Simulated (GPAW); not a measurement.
Input and output of a self-consistent single point for KCl (Fm-3m, 2 atoms in the cell) (GPAW).

Level of theory: PBEsol, GPAW PAW datasets PBEsol (made by gpaw-setup) (plane waves; GPAW).

The change in words: lattice scaled by 0.98. Reference geometry:
```
KCl
1.0
    0.00000     3.14187     3.14187
    3.14187     0.00000     3.14187
    3.14187     3.14187     0.00000
K Cl
1 1
Direct
  0.00000   0.00000   0.00000
  0.50000   0.50000   0.50000
```

Reference input (self-consistent single point, DFT PBEsol, plane waves, GPAW PAW datasets PBEsol (made by gpaw-setup)): mode = pw; ecut = 550 eV; xc = PBEsol; kpts = 5 5 5; mesh shift (steps) = 0 0 0; occupations.name = fermi-dirac; occupations.width = 0.01 eV; nbands = -8; convergence.density = 1e-05 e/electron; convergence.energy = 1e-05 eV/electron; convergence.bands = -6; symmetry.symmorphic = false. This run's input differs from it in these lines:

```diff
@@ -5,7 +5,7 @@
 atoms = Atoms(['K', 'Cl'],
-              cell=[[0.000000, 3.141870, 3.141870],
-                    [3.141870, 0.000000, 3.141870],
-                    [3.141870, 3.141870, 0.000000]],
+              cell=[[0.000000, 3.079033, 3.079033],
+                    [3.079033, 0.000000, 3.079033],
+                    [3.079033, 3.079033, 0.000000]],
               positions=[[0.000000, 0.000000, 0.000000],
-                         [3.141870, 3.141870, 3.141870]],
+                         [3.079033, 3.079033, 3.079033]],
               pbc=True)
```

Output (repeated stretches shortened):

```
     iter     time        total  log10-change:
                         energy   eigst   dens
iter:   1 --:--:--    -7.333027   +1.37
iter:   2 --:--:--    -7.305757   +0.22  -1.35
iter:   3 --:--:--    -7.170407   -0.66  -1.38
iter:   4 --:--:--    -7.171096   -1.63  -1.61
iter:   5 --:--:--    -7.187801   -1.94  -1.62
iter:   6 --:--:--    -7.180761   -2.55  -2.11
iter:   7 --:--:--    -7.180659   -3.53  -2.58
iter:   8 --:--:--    -7.180605c  -4.31  -3.17
iter:   9 --:--:--    -7.180609c  -4.60  -3.20
iter:  10 --:--:--    -7.180605c  -5.33  -3.36
iter:  11 --:--:--    -7.180605c  -6.33  -4.16
iter:  12 --:--:--    -7.180605c  -6.97  -4.28
iter:  13 --:--:--    -7.180605c  -7.50c -4.30
iter:  14 --:--:--    -7.180605c  -7.55c -4.47
iter:  15 --:--:--    -7.180605c  -8.38c -4.61
iter:  16 --:--:--    -7.180606c  -7.89c -4.67
iter:  17 --:--:--    -7.180606c  -8.34c -4.79
iter:  18 --:--:--    -7.180606c  -9.07c -4.92
iter:  19 --:--:--    -7.180606c  -9.10c -4.95
iter:  20 --:--:--    -7.180606c  -9.90c -5.31c
Converged after 20 iterations.

Dipole moment: (0.000000, -0.000000, 0.000000) |e|*Ang

Energy contributions relative to reference atoms: (reference = -28896.529748)

Kinetic:         +4.007221
Potential:       -3.190475
External:        +0.000000
XC:              -7.320997
Entropy (-ST):   -0.000000
Local:           -0.676354
SIC:             +0.000000
--------------------------
Free energy:     -7.180606
Extrapolated:    -7.180606

Showing only first 2 kpts
 Kpt  Band  Eigenvalues  Occupancy
  0     6     -0.02452    2.00000
  0     7     -0.02452    2.00000
  0     8      5.21942    0.00000
  0     9      8.26229    0.00000

  1     6     -0.12905    2.00000
  1     7     -0.12905    2.00000
  1     8      6.30917    0.00000
  1     9      7.35267    0.00000

Fermi level: 2.02617

Gap: 5.244 eV
Transition (v -> c):
  (s=0, k=0, n=7, [0.00, 0.00, 0.00]) -> (s=0, k=0, n=8, [0.00, 0.00, 0.00])
No difference between direct/indirect transitions
Energy (eV): -7.180606

Forces in eV/Ang:
  0 K    -0.00000    0.00000   -0.00000
  1 Cl   -0.00000    0.00000    0.00000

Stress tensor:
    -0.004408    -0.000000    -0.000000
    -0.000000    -0.004408     0.000000
    -0.000000     0.000000    -0.004408
Stress (GPa, Voigt): [-0.7062 -0.7062 -0.7062  0.     -0.     -0.    ]
```

The run converged in 20 iterations. GPAW prints stress with tension positive. Against the reference run the free energy rises by 2.4 meV/atom, the pressure goes from -0.47 to 0.71 GPa and the gap on the mesh goes from 5.043 to 5.244 eV.

The starting cell comes from a database of computed structures (which also holds hypothetical and non-ambient phases and stackings), without a prior relaxation at this level. For this run, on top of that: lattice scaled by 0.98.
